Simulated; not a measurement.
The reference is ZrSe$_{2}$ in the CdI2 type structure (space group P-3m1, No. 164; layered, stacked along the Cartesian z axis; relaxed with 0.1 eV smearing).

```
CELL_PARAMETERS angstrom
      3.65997     0.00000     0.00000
     -1.82999     3.16963     0.00000
      0.00000     0.00000     5.84091
ATOMIC_POSITIONS crystal
  Zr 0.00000 0.00000 0.00000
  Se 0.33333 0.66667 0.27538
  Se 0.66667 0.33333 0.72462
```

Cartesian axes are those of the cell as printed.

Computed with PBEsol-D3(BJ), PAW, 420 eV (without spin-orbit coupling), earlier PAW set.

The change: the cell is stretched by 3.50 % along x with no lateral relaxation; the atoms relax in the strained cell.

Task: Predict the stress tensor and what it implies for the stiffness.

Result: Stress of the strained cell less that of the base (GPa, compression positive):
```
   -3.7     0.0     0.0
    0.0    -0.8     0.2
    0.0     0.2    -0.5
```

Then −Δσ_ii/ε with ε = 0.0350 gives secant stiffness values (nonlinear terms included at this strain): C11 ≈ 107 GPa, C12 ≈ 22 GPa and C13 ≈ 14 GPa.

As a check, the harmonic strain energy −½ V₀ Δσ:ε is 9.2 meV/atom; the computed energy rise is 9.5 meV/atom.

At this level both cells are semimetals (the bands of the unstrained one overlap by about 0.4 eV), while real ZrSe$_{2}$ is a semiconductor with a clearly larger cell, so the stiffness values belong to this compressed, semimetallic state and may differ from those of the real crystal. Whether these cells are dynamically stable was not tested. All final runs are without spin polarisation.
